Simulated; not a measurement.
Levels about the gap of amorphous Hf18O39In2 (59 atoms in a cell of 778 Å³, 8.68 g/cm³; zone centre alone, so wide bands show as single levels with stretches between that a denser mesh fills), at the geometry that PBE relaxed, where it gives 0.0 GPa on a denser mesh. The participation number counts the atoms over which a state spreads; weights are charges in smoothed Voronoi cells. The levels come from a single point, so bond lengths are those of that geometry. Method of the levels: PBE, scalar-relativistic without spin-orbit coupling. Sampling: the zone centre alone; Fermi-Dirac width 0.02 eV; no spin polarisation. At PBE the listed levels at the filled edge of the gap are oxygen states, each spread over 11.7 to 18.8 atoms rather than bound to one site.

A CHGNet melt-quench gave the starting glass, which DFT then relaxed. O atoms were pushed apart under 1.9 Å during the dynamics, to hinder bonds among them. The hot cell started wider than the set density and was brought back towards it in steps. It is the lowest in DFT energy of 2 quenches. It is a model cell: composition and starting density were chosen by hand, and all elements were melted together. No dispersion term was used. Its density started from a set value of 8.80 and ended at 8.68 g/cm³. Cooling (nominally 450 K/ps over its main leg) ran many orders faster than in experiment, which tends to leave more defects and strain. A cell of this size samples the disorder only roughly. Volume and shape were free in the relaxation. On a 2×2×2 Γ-centred mesh force components of up to 0.12 eV/Å stay, since the relaxation ran on the zone centre alone.

```
E - E(highest filled), eV  filling  participation number        largest on  weight O  weight Hf  weight In
-------------------------  -------  --------------------  ----------------  --------  ---------  ---------
-0.44                       filled                  18.8   O, 2 neighbours      0.95       0.05       0.00
-0.39                       filled                  14.4   O, 3 neighbours      0.95       0.04       0.01
-0.36                       filled                  16.5   O, 3 neighbours      0.94       0.05       0.01
-0.31                       filled                  13.4   O, 3 neighbours      0.95       0.05       0.00
-0.22                       filled                  13.9   O, 2 neighbours      0.94       0.05       0.00
-0.17                       filled                  15.3   O, 3 neighbours      0.96       0.03       0.01
0.00                        filled                  11.7   O, 3 neighbours      0.95       0.04       0.01
3.27                         empty                  14.6  In, 5 neighbours      0.56       0.16       0.28
4.01                         empty                  25.3  Hf, 6 neighbours      0.42       0.48       0.09
4.11                         empty                  29.9  Hf, 6 neighbours      0.39       0.60       0.01
4.22                         empty                  28.5  Hf, 6 neighbours      0.38       0.59       0.02
4.31                         empty                  19.3  Hf, 7 neighbours      0.40       0.55       0.06
4.49                         empty                  31.3  Hf, 6 neighbours      0.37       0.61       0.03
4.59                         empty                  31.4  Hf, 6 neighbours      0.39       0.54       0.08
```

The least spread among these is the filled level at 0.00 eV, which still covers 11.7 atoms; its largest weight is on an O atom that has 3 neighbours (Hf 2.12 Å, Hf 2.15 Å, Hf 2.17 Å).
